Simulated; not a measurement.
Start of a relaxation of cubic SrTiO3 (0 0 1) on zinc-blende GaP (0 0 1) (film strained to the substrate, faces as cut), prepared with a machine-learned potential:

```
CELL_PARAMETERS angstrom
      3.89423     0.00000    -0.02567
      0.00000     3.89423    -0.00856
     -0.83761    -1.68558    29.13769
ATOMIC_POSITIONS crystal
  Ga 0.01063 0.05255 0.14597
  Ga 0.46601 0.48336 0.05437
  Ga 0.05909 0.13829 0.33271
  Ga 0.53499 0.59622 0.23882
  Ga 0.14404 0.22001 0.51936
  Ga 0.58636 0.67913 0.42610
  P  0.97993 0.52811 0.09916
  P  0.04739 0.61727 0.28571
  P  0.52298 0.07425 0.19157
  P  0.10326 0.69921 0.47320
  P  0.57263 0.15877 0.38013
  Sr 0.51063 0.77759 0.67756
  Ti 0.98462 0.24263 0.61419
  O  0.51018 0.26038 0.60797
  O  0.01720 0.76058 0.61160
  O  0.01870 0.28462 0.67845
  Sr 0.55550 0.84558 0.81647
  Ti 0.03575 0.31442 0.74996
  O  0.53705 0.31441 0.74689
  O  0.03794 0.81449 0.74732
  O  0.05595 0.34550 0.81569
  Sr 0.59979 0.90858 0.95020
  Ti 0.07746 0.37861 0.88800
  O  0.57572 0.37686 0.88481
  O  0.07577 0.87692 0.88479
  O  0.09278 0.40750 0.95309
```

The numbers are results of PBE (plane waves to 420 eV, PAW), not measurements. No spin–orbit coupling; the runs are not spin-polarised. Its k-point mesh 6×6×1, Fermi–Dirac width 0.05 eV.

Held fixed: cell quantities a, b, gamma; free forces relaxed under 0.04 eV/Å.

**Question.** What does it relax into, and how much energy is released?

**Answer.** The energy falls by 1.278 eV, and the end has space group P1.

```
CELL_PARAMETERS angstrom
      3.89327    -0.00055    -0.09012
     -0.00074     3.89380    -0.05812
     -1.31864    -2.05576    29.24371
ATOMIC_POSITIONS crystal
  Ga 0.13956 0.99777 0.15327
  Ga 0.58996 0.28606 0.05858
  Ga 0.23651 0.12265 0.34182
  Ga 0.68826 0.56112 0.24750
  Ga 0.23911 0.24939 0.52689
  Ga 0.79469 0.68378 0.43626
  P  0.11428 0.46861 0.10578
  P  0.21246 0.59275 0.29535
  P  0.66384 0.03119 0.20101
  P  0.31672 0.72085 0.48491
  P  0.76062 0.15397 0.38975
  Sr 0.38033 0.78405 0.67585
  Ti 0.84335 0.22396 0.60661
  O  0.34536 0.25838 0.59188
  O  0.85356 0.76260 0.60550
  O  0.87775 0.29939 0.66956
  Sr 0.45380 0.87849 0.81401
  Ti 0.91752 0.33289 0.74516
  O  0.41288 0.33457 0.73827
  O  0.91325 0.83600 0.73955
  O  0.94894 0.37918 0.80813
  Sr 0.52588 0.95738 0.94924
  Ti 0.99134 0.42326 0.88485
  O  0.48620 0.42197 0.87845
  O  0.98567 0.92331 0.87867
  O  0.02051 0.47231 0.94721
```
